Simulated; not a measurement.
Base system: BaLiF$_{3}$ in the cubic perovskite structure (space group Pm-3m, No. 221; a = 3.958 Å; a cell from a computed database, its experimental status unchecked).

One thing is altered: every lattice vector is stretched by 3.67 %; the atoms relax in the strained cell.

Levels (PAW): PBEsol (420 eV, no spin-orbit coupling); r2SCAN (500 eV, without spin-orbit coupling); HSE06 (420 eV, no spin-orbit coupling).

One geometry, relaxed with PBEsol, under each level:

| level | band gap | lowest conduction level above the VBM at special points | pressure |
|---|---|---|---|
| PBEsol | 6.44 eV | Γ 6.44 eV; R 7.65 eV; X 7.72 eV; M 8.36 eV | -6.55 GPa |
| r2SCAN | 7.22 eV | Γ 7.22 eV; R 8.56 eV; X 8.46 eV; M 9.22 eV | -5.86 GPa |
| HSE06 | ? | ? | – |

**Question.** Give the withheld HSE06 results.

**Answer.** 
- HSE06, band gap: 8.57 eV
- HSE06, lowest conduction level above the VBM at special points: Γ 8.57 eV; R 9.87 eV; X 9.86 eV

Single points use the geometry relaxed with PBEsol. Their cutoffs differ, which shifts pressures a little. No phonon test of stability was made. Many cubic perovskites are stable only at high temperature; tilts and polar distortions were not tested.
